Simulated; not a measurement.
Cost and result by functional for the adsorption energy of H on the unreconstructed (101) (indexed on the two-atom tetragonal cell) surface of TiAl (top plane Al + Ti), one in a 2x1 cell, started at the site 'bridge Ti-Ti (span 2.8 Å)', in the program (plane waves, PAW). In the PBE relaxation H moved 0.77 Å sideways, into a hollow between two Ti (1.93 Å) and one Al (1.96 Å); the energies are for that site, against half an H2 molecule. Single points on the PBE structure, on one kind of machine; costs are rough ratios of the slab run's core time (references not counted) to the cheapest single point. r2SCAN's cost holds its higher cutoff (500 against 420 eV). The yardstick is r2SCAN, the highest level run here, not a measurement. No spin polarisation.

| functional | relative cost | adsorption energy (eV) | less r2SCAN (eV) |
|---|---|---|---|
| RPBE | 1 | -0.79 | 0.23 |
| r2SCAN | 2 | -1.02 | 0.00 |
| PBE (the relaxed run's value) | – | -0.91 | 0.11 |

Both RPBE and PBE bind H more weakly than r2SCAN, and PBE lies closer to it than RPBE. Closeness to the yardstick is no proof of accuracy.

The program is an electronic-structure code.
